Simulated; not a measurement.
(Si)1/(Ge)1 diamond-type (110) superlattice on Ge (the substrate's cell is 0.3 % off cubic on its mesh, so the two in-plane strains differ)

A (110) superlattice of 1 layers of Si and 1 of Ge (both in the diamond type), in-plane lattice that of Ge; the cell holds Si2Ge2; the substrate's cell, relaxed on its own mesh, departs from cubic by 0.3 %.

Computed with PBE (plane waves to 420 eV, PAW). Spin–orbit coupling is left out; PBE gaps are too small against experiment. Its k-point mesh 8×6×8, Fermi–Dirac width 0.01 eV.

```
Property                                                                                             Value
---------------------------------------------------------------------  -----------------------------------
period                                                                                              3.93 Å
in-plane lattice vector                                                                            4.078 Å
strain of bulk Si held on this lattice, in plane and along the normal      +5.42 and +5.13 %, then -1.89 %
PBE gap of the superlattice over the mesh and listed points off it     closed, bands overlapping by 0.2 eV
```

```
GeSi
1.0
    4.07765     0.00000     0.00000
    0.00000     5.75065     0.00000
    0.00000     0.00000     3.92516
Si Ge
2 2
Direct
  0.00000   0.00799   0.00000
  0.50000   0.24201   0.00000
  0.50000   0.49579   0.50000
  0.00000   0.75421   0.50000
```
